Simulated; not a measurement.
The reference is Pd in the fcc (Cu type) structure (space group Fm-3m, No. 225; a = 3.945 Å; relaxed with 0.1 eV smearing). Axes: x, y, z lie along the cube axes.

All numbers come from PBE, PAW, 420 eV (spin-orbit coupling left out), earlier PAW set.

Strains are applied to the cell and any free atomic positions relax; under biaxial strain the out-of-plane vector relaxes too; under stress the whole cell relaxes.

One change was made to it. Results:

| quantity | base | after |
|---|---|---|
| energy relative to the base (free energy F) | 0 meV/atom | +54 meV/atom |
| band gap | zero | zero |

Question: Name the change that was made.
(A) isotropic strain +2.93 %
(B) biaxial strain +1.86 %, plane normal [001], relaxed out of plane
(C) uniaxial stress, 0.5 GPa compression along z
(D) isotropic strain +3.16 %

Answer: A, isotropic strain +2.93 %. For comparison, the energy relative to the base in the other runs: isotropic strain +3.16 % gives +62 meV/atom; biaxial strain +1.86 %, plane normal [001], relaxed out of plane gives +3.9 meV/atom; uniaxial stress, 0.5 GPa compression along z gives +0.2 meV/atom.

Stability under load was not tested beyond the relaxation. All final runs are without spin polarisation. Pd lies near a magnetic instability that expansion can trigger; it was not tested.
